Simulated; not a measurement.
Point defect P on the In site (broken-bond start) in zinc-blende InP

Calculation: PBE, PAW (plane waves to 420 eV). A supercell of 64 sites (2×2×2 repeats of a cell of 8 atoms) was used; the energies come from a 2×2×2 shifted sampling of its zone. Sites at the start: the In site; started 0.95 Å off site, one bond broken. Charged cells carry a point-charge image correction with potential alignment at far atoms. Dielectric constants: PBE linear response of the host. Host gap at this level: 0.44 eV. A cell of this size leaves errors of a few tenths of an eV. The semilocal functional narrows the gap, so deep levels can fall outside it. Spin–orbit coupling is left out, which matters for these heavy elements. Each state is the lowest found from its start.

Formation energies E_f are given with the Fermi level at the valence-band maximum. Chemical conditions: In-rich (Δμ(In) = 0.00 eV, Δμ(P) = -0.49 eV; only phases computed here count, gases as isolated molecules at 0 K); P-rich (Δμ(In) = -0.49 eV, Δμ(P) = 0.00 eV; only phases computed here count, gases as isolated molecules at 0 K). Reference phases: In: tetragonal indium, P: black phosphorus.

In at least one state atoms left their starting sites on relaxation (a large move, or an atom on the emptied site), so the name describes the start.

Charges with a result: +1, 0, −1. Others weren't obtained, and one of them could lie lower, also by skipping a charge.

| charge | moment (μB) | largest move off a lattice site (Å) | image correction with alignment (eV) | E_f, In-rich (eV) | E_f, P-rich (eV) |
|---|---|---|---|---|---|
| +1† | 1.0 | 0.22 | 0.02 | – | – |
| 0† | not spin-polarised | 1.34 | 0.00 | 2.92 | 1.95 |
| −1† | fractional | 0.28 | 0.17 | – | – |

† Not settled in this cell, so no level is given: charge +1: carriers not clearly localised; charge 0: level within 0.1 eV of a band edge or past it; charge −1: fractional moment, a level filled in part, carriers not clearly localised, level within 0.1 eV of a band edge or past it.

Starting moments that weren't kept: charge −1 began with 1 μB and ended with 0.5.

Not the lowest form: the same atoms on another site or from another start ended lower, by 0.22 eV at charge 0.
